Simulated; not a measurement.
Subject: the strain energy of Si, cell A over cell B. The value is E(A) − E(B), in meV per atom.

A: Si (diamond, Fd-3m), 2 atoms in the cell, k-point mesh 12×12×12 on the run's own vectors.
```yaml
crystal:
  lattice:
    - [-3.86775, 0.00000, 0.00000]
    - [-1.93388, -1.93389, 2.73483]
    - [-1.93388, 1.93389, 2.73483]
  atoms:
    - { symbol: Si, position: [0.87500, 0.37500, 0.87500] }
    - { symbol: Si, position: [0.12500, 0.62500, 0.12500] }
```

B: Si (diamond, Fd-3m), 4 atoms in the cell, strained: lattice held at the given values, k-point mesh 8×8×6 on the run's own vectors.
```yaml
crystal:
  lattice:
    - [3.84030, 0.00000, 0.00000]
    - [0.00000, 3.84030, 0.00000]
    - [0.00000, 0.00000, 5.43100]
  atoms:
    - { symbol: Si, position: [0.00000, 0.00000, 0.00000] }
    - { symbol: Si, position: [0.50000, 0.00000, 0.25000] }
    - { symbol: Si, position: [0.50000, 0.50000, 0.50000] }
    - { symbol: Si, position: [0.00000, 0.50000, 0.75000] }
```

Computed with an electronic-structure code (plane waves, PAW), its PAW set soft_1, cutoff 420 eV, 500 eV for r2SCAN. The structures are at rest with PBE, within the held lattices; other levels are single points on them. HSE06 runs on coarser k-point meshes, mended by the PBE difference between the two meshes. Neutral cells; Fermi-Dirac smearing of at most 0.05 eV in the solids, energies taken to zero width. The lattices are those relaxed with PBE or held as stated, so at other levels the solids can be strained, which adds to the spread. A dispersion term (D3(BJ), or D4 for r2SCAN) was computed beside these levels and is taken off wherever the name lacks it. No zero-point or thermal terms.

Levels: PBE, LDA, PBEsol, r2SCAN, HSE06, HSE06+D3(BJ).

Question: Say for each level which of the two is the more stable.

Answer: Si (diamond, Fd-3m) (A): PBE (-3); Si (diamond, Fd-3m) (B): LDA (6), HSE06 (3), HSE06+D3(BJ) (10); too close to call: PBEsol (2), r2SCAN (0) (values in meV/atom; within 2 meV/atom of zero counts as too close to call). The levels span 13 meV/atom, from PBE (-3) to HSE06+D3(BJ) (10). They disagree on the sign.

The program is an electronic-structure code.
